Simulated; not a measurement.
A computed series for Cs2AgBiBr6: response to strain

The parent structure is Cs$_{2}$AgBiBr$_{6}$ (space group Fm-3m, No. 225).

```
CELL_PARAMETERS angstrom
      0.00000     5.73848     5.73848
      5.73848     0.00000     5.73848
      5.73848     5.73848     0.00000
ATOMIC_POSITIONS crystal
  Cs 0.25000 0.25000 0.25000
  Cs 0.75000 0.75000 0.75000
  Ag 0.50000 0.50000 0.50000
  Bi 0.00000 0.00000 0.00000
  Br 0.74863 0.25137 0.25137
  Br 0.25137 0.74863 0.74863
  Br 0.25137 0.74863 0.25137
  Br 0.74863 0.25137 0.74863
  Br 0.25137 0.25137 0.74863
  Br 0.74863 0.74863 0.25137
```

Cartesian axes are those of the cell as printed.

Strains are applied to the cell and any free atomic positions relax; under biaxial strain the out-of-plane vector relaxes too.

Calculations: PBE, no SOC.

Notes on the quantities. energy relative to the base: free energy F; pressure: mean of the normal stresses, compression positive.

| change | volume per atom | band gap | energy relative to the base | pressure | smallest direct gap |
|---|---|---|---|---|---|
| base | 37.79 Å³ | 1.32 eV | 0 meV/atom | 0.00 GPa | 2.30 eV |
| biaxial strain −2.72 %, plane normal [001], relaxed out of plane | 36.80 Å³ | 1.14 eV | +6.9 meV/atom | 0.79 GPa | 2.24 eV |
| biaxial strain +3.28 %, plane normal [110], relaxed out of plane | 39.09 Å³ | 1.27 eV | +6.7 meV/atom | -0.55 GPa | 2.21 eV |
| uniaxial strain ε_xx = +3.45 % | 39.10 Å³ | 1.30 eV | +3.5 meV/atom | -0.56 GPa | 2.27 eV |
| uniaxial strain ε_zz = −4.09 % | 36.25 Å³ | 1.10 eV | +8.0 meV/atom | 1.09 GPa | 2.36 eV |
| tensor shear ε_xz = −1.39 % | 37.79 Å³ | 1.31 eV | +0.6 meV/atom | 0.01 GPa | 2.27 eV |
| tensor shear ε_xy = −2.28 % | 37.77 Å³ | 1.30 eV | (withheld) | 0.02 GPa | 2.25 eV |
| tensor shear ε_xz = +2.34 % | 37.77 Å³ | 1.30 eV | +1.7 meV/atom | 0.02 GPa | 2.25 eV |

Problem. Some entries are withheld; estimate them.

Solution. 
- tensor shear ε_xy = −2.28 %, energy relative to the base: +1.6 meV/atom

A biaxial case was relaxed in a doubled cell and then solved in the primitive one. Spin-orbit coupling, missing from the scalar runs, can matter with Bi. Whether these cells are dynamically stable was not tested.
